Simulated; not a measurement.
Starting geometry of a relaxation of a model of amorphous Ta16O43W, as a machine-learned potential (CHGNet) left it. It is a model cell: composition and starting density were chosen by hand, and all elements were melted together.

```xyz
60
Lattice="9.4684 0.0000 0.0000 0.0000 9.4684 0.0000 0.0000 0.0000 9.4684" Properties=species:S:1:pos:R:3 pbc="T T T"
Ta     2.3857     6.6139     0.2681
Ta     4.8637     1.6254     9.3397
Ta     6.3788     7.7777     9.3123
Ta     4.0430     9.3670     2.3906
Ta     6.2408     4.5536     1.4359
Ta     1.8912     0.3319     7.5832
Ta     5.2821     2.4507     4.3937
Ta     8.4698     5.5548     8.1961
Ta     8.7775     7.7879     5.9074
Ta     2.8120     3.5246     2.4847
Ta     4.6513     5.2837     6.9494
Ta     8.3735     6.5438     2.4054
Ta     1.3472     5.1966     5.2576
Ta     8.9347     3.0849     3.6165
Ta     4.9904     8.6568     5.8826
Ta     8.5165     2.1046     9.3790
O      7.7920     3.1399     1.4939
O      0.2767     9.2503     6.5740
O      9.0809     1.1120     3.7132
O      8.8406     5.8081     6.2841
O      6.7202     5.8170     2.9229
O      5.4850     1.1756     2.9012
O      7.1354     3.1241     4.1436
O      7.4788     8.1120     1.3711
O      0.6837     1.6493     8.4219
O      3.1481     9.1601     6.2457
O      8.4266     3.6473     8.2798
O      0.6647     7.4912     1.7444
O      1.0374     2.9135     2.3228
O      4.9256     3.9030     2.6206
O      2.6171     4.8530     6.5268
O      3.5550     1.7578     1.3208
O      3.5415     1.4907     8.0753
O      9.3046     0.6357     1.1225
O      5.4027     8.5136     7.7892
O      3.3605     7.7434     1.5024
O      8.7533     8.0085     3.7958
O      5.4992     1.0529     5.6293
O      8.0513     5.5765     0.7160
O      5.1838     9.2868     0.6957
O      6.9221     1.2938     8.8886
O      7.9683     7.5507     8.1139
O      5.3834     3.4560     0.0148
O      0.7612     5.9728     8.7479
O      1.9765     8.4706     8.8030
O      3.6269     6.2293     8.4166
O      9.2640     5.1201     3.3658
O      2.4695     4.9119     3.7654
O      4.5765     8.4826     3.9269
O      0.3593     3.4218     5.2082
O      2.6898     4.9178     1.1124
O      4.7162     6.6754     5.7736
O      6.3932     5.4916     7.7190
O      2.1042     0.1085     2.9976
O      5.6081     6.2194     0.6019
O      3.3755     2.4093     4.0075
O      5.0329     3.7950     5.8415
O      7.0065     8.2342     5.6270
O      1.1359     7.0741     5.2236
W      0.3650     9.2286     2.6159
```

These are PBE, scalar-relativistic without spin-orbit coupling (plane waves to 420 eV, PAW) values and carry that method's errors. Sampling: the zone centre alone; Fermi-Dirac width 0.02 eV; no spin polarisation. The cell may change its volume, not its shape.

Bonds are counted up to Ta-Ta 3.12 Å, Ta-O 2.52 Å, Ta-W 3.08 Å, O-O 1.58 Å, O-W 2.51 Å, W-W 3.04 Å. Two cations that share two anions don't count as bonded, nor two that share one unless they lie closer than Ta-Ta 3.04 Å, Ta-W 3.00 Å, W-W 2.95 Å.

### Question
What does the relaxation do?

### Answer
The energy falls by 9 meV/atom in 13 steps, and the largest force component goes from 1.06 to 0.027 eV/Å. Self-consistency was reached. The volume changes by +0.2 %, to 850.5 Å³ (the energy change holds a step of up to some meV/atom where a fresh plane-wave basis is taken at the new cell). Stress components of up to 1.7 GPa stay. Mean coordination at one set of cut-offs (metal atoms count anions alone where O, N, F or Cl are present): Ta 5.69 to 5.62, O 2.23 to 2.21, W 5.00 to 5.00.

### Question
Which 6 atoms move most, and how (Å, apart from the cell's own change and a common shift)?

### Answer

```tsv
atom	dx	dy	dz
O53	-0.09	0.28	0.21
Ta3	-0.10	-0.25	-0.14
O55	-0.19	-0.12	0.20
O24	-0.23	-0.18	-0.01
O59	-0.03	0.04	-0.25
O54	-0.01	0.05	-0.18
```
